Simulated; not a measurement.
Consider this model of molten Si₆₄. The frame is taken from the liquid, at a set temperature of 1900 K (mean kinetic temperature of the stretch 1911 K), run with the CHGNet potential and a short-range wall. The volume is set by the preparation, not predicted. It is a model cell: composition and starting density were chosen by hand, and all elements were melted together. Levels lie close to the Fermi energy in this frame, and no moments were tried. The stretch lasted under a few ps.

```yaml
crystal:
  lattice:
    - [10.82652, 0.00000, 0.00000]
    - [0.00000, 10.82652, 0.00000]
    - [0.00000, 0.00000, 10.82652]
  atoms:
    - { symbol: Si, position: [0.75790, 0.86044, 0.45106] }
    - { symbol: Si, position: [0.82033, 0.28377, 0.64824] }
    - { symbol: Si, position: [0.45124, 0.79345, 0.12680] }
    - { symbol: Si, position: [0.86287, 0.10896, 0.49421] }
    - { symbol: Si, position: [0.38003, 0.51675, 0.94765] }
    - { symbol: Si, position: [0.04381, 0.70894, 0.13238] }
    - { symbol: Si, position: [0.92054, 0.16418, 0.81535] }
    - { symbol: Si, position: [0.06627, 0.85336, 0.84830] }
    - { symbol: Si, position: [0.46244, 0.07741, 0.44396] }
    - { symbol: Si, position: [0.17155, 0.17106, 0.30722] }
    - { symbol: Si, position: [0.44620, 0.02035, 0.19168] }
    - { symbol: Si, position: [0.78096, 0.95683, 0.05937] }
    - { symbol: Si, position: [0.09403, 0.24964, 0.50676] }
    - { symbol: Si, position: [0.99917, 0.41201, 0.21693] }
    - { symbol: Si, position: [0.35409, 0.18900, 0.06031] }
    - { symbol: Si, position: [0.82901, 0.29705, 0.41058] }
    - { symbol: Si, position: [0.62085, 0.20704, 0.53549] }
    - { symbol: Si, position: [0.90965, 0.52117, 0.39407] }
    - { symbol: Si, position: [0.40148, 0.05987, 0.80594] }
    - { symbol: Si, position: [0.54894, 0.40545, 0.45648] }
    - { symbol: Si, position: [0.02768, 0.78429, 0.35738] }
    - { symbol: Si, position: [0.51255, 0.78082, 0.90767] }
    - { symbol: Si, position: [0.98130, 0.91238, 0.66592] }
    - { symbol: Si, position: [0.24509, 0.18816, 0.68819] }
    - { symbol: Si, position: [0.70330, 0.88651, 0.84506] }
    - { symbol: Si, position: [0.92986, 0.69373, 0.69110] }
    - { symbol: Si, position: [0.72486, 0.47215, 0.72574] }
    - { symbol: Si, position: [0.60702, 0.76418, 0.27646] }
    - { symbol: Si, position: [0.35054, 0.30403, 0.51619] }
    - { symbol: Si, position: [0.39054, 0.62384, 0.40685] }
    - { symbol: Si, position: [0.36433, 0.58771, 0.21092] }
    - { symbol: Si, position: [0.04878, 0.33154, 0.78650] }
    - { symbol: Si, position: [0.12897, 0.87655, 0.51729] }
    - { symbol: Si, position: [0.05223, 0.23462, 0.08747] }
    - { symbol: Si, position: [0.65451, 0.00373, 0.24960] }
    - { symbol: Si, position: [0.25265, 0.44706, 0.35843] }
    - { symbol: Si, position: [0.09497, 0.45187, 0.50959] }
    - { symbol: Si, position: [0.68400, 0.55236, 0.29546] }
    - { symbol: Si, position: [0.83618, 0.72241, 0.27605] }
    - { symbol: Si, position: [0.25981, 0.69519, 0.56781] }
    - { symbol: Si, position: [0.89297, 0.00098, 0.30835] }
    - { symbol: Si, position: [0.32990, 0.90858, 0.64935] }
    - { symbol: Si, position: [0.98199, 0.91256, 0.04662] }
    - { symbol: Si, position: [0.56060, 0.24903, 0.29845] }
    - { symbol: Si, position: [0.22639, 0.73435, 0.91954] }
    - { symbol: Si, position: [0.53246, 0.03030, 0.95296] }
    - { symbol: Si, position: [0.50748, 0.87343, 0.47564] }
    - { symbol: Si, position: [0.80753, 0.16322, 0.02917] }
    - { symbol: Si, position: [0.72765, 0.30263, 0.18370] }
    - { symbol: Si, position: [0.78592, 0.59440, 0.57578] }
    - { symbol: Si, position: [0.14337, 0.49326, 0.68795] }
    - { symbol: Si, position: [0.18201, 0.16323, 0.90733] }
    - { symbol: Si, position: [0.09752, 0.96114, 0.24884] }
    - { symbol: Si, position: [0.83403, 0.69216, 0.03944] }
    - { symbol: Si, position: [0.53451, 0.47170, 0.11498] }
    - { symbol: Si, position: [0.76072, 0.43554, 0.02066] }
    - { symbol: Si, position: [0.40173, 0.31973, 0.85693] }
    - { symbol: Si, position: [0.05118, 0.61244, 0.85191] }
    - { symbol: Si, position: [0.62814, 0.29369, 0.92422] }
    - { symbol: Si, position: [0.34309, 0.48326, 0.67178] }
    - { symbol: Si, position: [0.04304, 0.45615, 0.00086] }
    - { symbol: Si, position: [0.36796, 0.66505, 0.79458] }
    - { symbol: Si, position: [0.75863, 0.64803, 0.84070] }
    - { symbol: Si, position: [0.54587, 0.96205, 0.67211] }
```

The numbers are results of PBE, scalar-relativistic without spin-orbit coupling (plane waves to 420 eV, PAW), not measurements. Sampling: one k-point at (1/4, 1/4, 1/4); Fermi-Dirac width 0.1 eV; no spin polarisation. One k-point is coarse where levels lie close to the Fermi energy, as here: forces can move by some tenths of an eV/Å on a denser mesh.

What static pressure (without the ions' kinetic part) does the frame have on this sampling and cutoff?

-1.10 GPa

Which atoms bear the largest forces, and how large is the r.m.s. force component?

Si37 (5.18 eV/Å along [-0.35, 0.26, -0.90]), Si51 (4.49 eV/Å along [-0.12, 0.45, 0.89]), Si13 (2.83 eV/Å along [-0.13, -0.99, -0.08]), Si19 (2.69 eV/Å along [-0.77, 0.15, -0.62]), Si46 (2.58 eV/Å along [0.55, -0.17, 0.82]), Si60 (2.46 eV/Å along [0.97, -0.23, -0.08]), Si50 (2.45 eV/Å along [-0.01, 0.30, -0.95]), Si62 (2.27 eV/Å along [0.59, 0.26, -0.77]). The r.m.s. component is 0.93 eV/Å.
